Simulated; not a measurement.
Rock-salt LaN

Method: PBE0+SOC (plane waves, PAW).

Settings: plane-wave cutoff 460 eV, 8×8×8 k mesh, Fermi–Dirac smearing 0.01 eV, PAW data made under PBE.

Cell (measured lattice):

```xyz
2
Lattice="0.0000 2.6525 2.6525 2.6525 0.0000 2.6525 2.6525 2.6525 0.0000" Properties=species:S:1:pos:R:3 pbc="T T T"
La     0.0000     0.0000     0.0000
N      2.6525     2.6525     2.6525
```

```yaml
band_gap: 1.32 eV (on the SCF k mesh) (direct)
direct gap at Γ: 4.73 eV
```

Note: cell and atoms aren't relaxed at this level (pressure -1.2 GPa).

The result took about 14 core-minutes (a rough figure).

The program is an electronic-structure code.
